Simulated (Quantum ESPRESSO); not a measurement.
## One base run on SrSi3Au (I4mm, 5 atoms in the cell) and variants with one or two settings moved

```yaml
crystal:
  lattice:
    - [-2.26207, 2.26207, 5.06287]
    - [2.26207, -2.26207, 5.06287]
    - [2.26207, 2.26207, -5.06287]
  atoms:
    - { symbol: Sr, position: [0.99907, 0.99907, 0.00000] }
    - { symbol: Si, position: [0.37854, 0.37854, 0.00000] }
    - { symbol: Si, position: [0.25583, 0.75583, 0.50000] }
    - { symbol: Si, position: [0.75583, 0.25583, 0.50000] }
    - { symbol: Au, position: [0.63324, 0.63324, 0.00000] }
```

Base run A: LDA (PW92), PseudoDojo standard norm-conserving (LDA) pseudopotentials run with Quantum ESPRESSO, self-consistent single point.

Its settings: ecutwfc = 80 Ry; occupations = smearing; smearing = gauss; degauss = 0.0073499 Ry; potentials = {Sr: Sr.upf, Si: Si.upf, Au: Au.upf}; K_POINTS = automatic 7 7 7 0 0 0; conv_thr = 1e-10 Ry; mixing_beta = 0.4.

The starting cell comes from a database of computed structures (which also holds hypothetical and non-ambient phases and stackings), without a prior relaxation at this level. Its lattice was rescaled by a random factor within 2.5 % of one. In the base run, with a pressure of about -9 GPa the cell is away from its equilibrium volume at this level.

ΔF is the free energy per atom less that of run A. 

Run H samples the zone with one k-point, far too few for so small a cell.

Runs:
- B: degauss: 0.0073499 Ry → 0.0147 Ry
- C: nbnd: default → 25 (the default here is also 25, so this repeats run A)
- D: degauss: 0.0073499 Ry → 0.0018375 Ry
- E: conv_thr: 1e-10 Ry → 7.3e-12 Ry
- F: K_POINTS: automatic 7 7 7 0 0 0 → automatic 4 4 4 0 0 0
- G: mixing_beta: 0.4 → 0.2; mixing_mode: default → plain
- H: K_POINTS: automatic 7 7 7 0 0 0 → gamma

```
run  ΔF (meV/atom)  pressure (GPa)  largest force (eV/Å)  k-points
---  -------------  --------------  --------------------  --------
A             0.00           -8.52                 0.232        40
B            -1.59           -8.52                 0.233        40
C             0.00           -8.52                 0.232        40
D             0.42           -8.52                 0.229        40
E             0.00           -8.52                 0.232        40
F             20.8           -8.55                 0.138        13
G             0.00           -8.52                 0.232        40
H            886.7           -2.08                 2.437         1
```

Run H against A: The free energy rises by 887 meV/atom, the pressure goes from -8.52 to -2.08 GPa and the largest force goes from 0.232 to 2.437 eV/Å.

Run F against A: The free energy rises by 20.8 meV/atom, the pressure hardly changes (-8.52 to -8.55 GPa) and the largest force goes from 0.232 to 0.138 eV/Å.
